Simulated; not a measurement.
We consider CuF₂ (P2₁/c, No. 14), described by PBE-D3(BJ) (PAW).

Settings: plane-wave cutoff 500 eV, spin-polarised start, scalar-relativistic PAW data made under PBE.

Computed at the level's own relaxed cell.

Problem. Estimate the volume per atom that the calculation returns.

Solution. 
volume per atom: 11.77 Å³/atom

Note: the magnetic order was assumed, not searched for or taken from measurement.

The computed numbers hold no vibrational or temperature effects.

Computing time: around 17 core-minutes (rough).
